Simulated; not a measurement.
Base system: ZrO2 (space group P4_2/nmc, No. 137; a = 3.6208 Å, c = 5.2843 Å). Axes: x, y, z lie along a, b, c of the conventional cell.

All numbers come from an electronic-structure code, PBE, PAW, cutoff 420 eV, scalar-relativistic without spin-orbit coupling, earlier PAW set.

Strains are applied to the cell and any free atomic positions relax; under biaxial strain the out-of-plane vector relaxes too; under stress the whole cell relaxes.

One change was made to it. Results:

| quantity | base | after |
|---|---|---|
| smallest direct gap | 4.14 eV | 4.14 eV |
| electron mass | 2.3 mₑ along c, 0.61 mₑ across (at Γ) | 2.3 mₑ along z, 0.61 mₑ across (at Γ) |
| band gap | 4.04 eV | 4.04 eV |

Task: What was done to the base?
A) tensor shear ε_xz = +0.40 %
B) biaxial strain +1.13 %, plane normal [001], relaxed out of plane
C) uniaxial stress, 5 GPa compression along x

Result: A, tensor shear ε_xz = +0.40 %. For comparison, the electron mass in the other runs: biaxial strain +1.13 %, plane normal [001], relaxed out of plane gives 2.3 mₑ out of plane, 0.60 mₑ in plane (at Γ); uniaxial stress, 5 GPa compression along x gives 2.3 mₑ along z, 0.63 mₑ across (at Γ).

Masses are band curvatures over ±0.01 Å⁻¹ around the edge. Beyond what the load breaks, stability against distortions was not tested. This is not the structure that ZrO2 has at room temperature and ambient pressure.
